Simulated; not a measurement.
wurtzite CdS, (0001) cell, strained to ZnS +1.0% (held in plane at the lattice of ZnS strained by +1 %): strain -7.46 and -7.46 % in plane, +6.44 % along the normal after relaxing.

```
CELL_PARAMETERS angstrom
      3.88337     0.00000     0.00000
     -1.94169     3.36310     0.00000
      0.00000     0.00000     7.26888
ATOMIC_POSITIONS crystal
  Cd 0.33333 0.66667 0.01519
  S  0.33333 0.66667 0.36081
  Cd 0.66667 0.33333 0.51519
  S  0.66667 0.33333 0.86081
```

Levels used, each named beside its values: PBE (plane waves to 420 eV, PAW); r2SCAN (plane waves to 500 eV, PAW); PBE with spin-orbit coupling (plane waves to 420 eV, PAW); HSE06 (plane waves to 420 eV, PAW); HSE06 with spin-orbit coupling (plane waves to 420 eV, PAW). Geometries and values that name no level are of the first. Values not marked SOC have no spin–orbit coupling; PBE gaps are too small against experiment. Its k-point mesh 9×9×5, Fermi–Dirac width 0.01 eV. HSE06 ran on meshes of its own (6×6×3); its edges and gaps are taken over the mesh and over extra points off it, mostly where PBE has its edges.

All levels ran on one geometry.

```
level       mesh  gap (eV)  valence edge over the mean potential (eV)  conduction edge (eV)
---------  -----  --------  -----------------------------------------  --------------------
PBE        9×9×5      0.73                                       1.89                  2.63
r2SCAN     9×9×5      1.17                                       1.64                  2.81
HSE06      6×6×3       [?]                                        [?]                   [?]
PBE+SOC    9×9×5      0.71                                       1.92                  2.62
HSE06+SOC  6×6×3       [?]                                        [?]                   [?]
```

Task: Complete the blanks.

Result: 
- HSE06, gap (eV): 1.72
- HSE06, valence edge over the mean potential (eV): 1.25
- HSE06, conduction edge (eV): 2.98
- HSE06+SOC, gap (eV): 1.70
- HSE06+SOC, valence edge over the mean potential (eV): 1.28
- HSE06+SOC, conduction edge (eV): 2.98
